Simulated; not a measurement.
Defect migration in K2GeF6 (P-3m1): interstitial H, charge state +1. Method: PBE, PAW (plane waves to 420 eV).

72-site cell at the relaxed PBE lattice, the Γ point alone, smearing 0.01 eV, spin-restricted, no finite-size correction. Static, classical nuclei. The charge state is imposed; whether it is stable for some Fermi level was not computed. Sites that were not tried may lie lower. The start lies 0.26 eV above the lowest site run (PBE).

The step: a concerted move, in which H travels most; the atom moves 1.59 Å along (-0.28, 0.00, 0.00) of the unit cell; the moving atom starts with neighbours F at 1.02, F at 1.36 Å and ends with F at 1.02, F at 1.36 Å. On the band's own sampling the forward barrier is 0.19 eV. Harmonic modes of the moving H atom alone, all others held, come from finite differences of 0.015 Å. The saddle point's order was not checked, and it lies on a symmetry element of the cell, where a band can be held.

Question: Which three frequencies does the atom have at the start and at the saddle point?

Answer: start 29.4, 32.1, 72.4 THz; saddle point 11.8i, 26.6 and 100.4 THz.

Question: What attempt frequency and zero-point change of the barrier follow from these modes alone, and what classical rate at 300 K?

Answer: ν = (29.4 × 32.1 × 72.4) / (26.6 × 100.4) ≈ 26 THz. The zero-point energy changes the barrier by h/2 × (127.0 − 133.9) THz = -0.014 eV. The classical rate is ν exp(−0.19/0.0259) ≈ 2e10 s⁻¹. One atom's modes give a rough prefactor, not that of the whole cell.
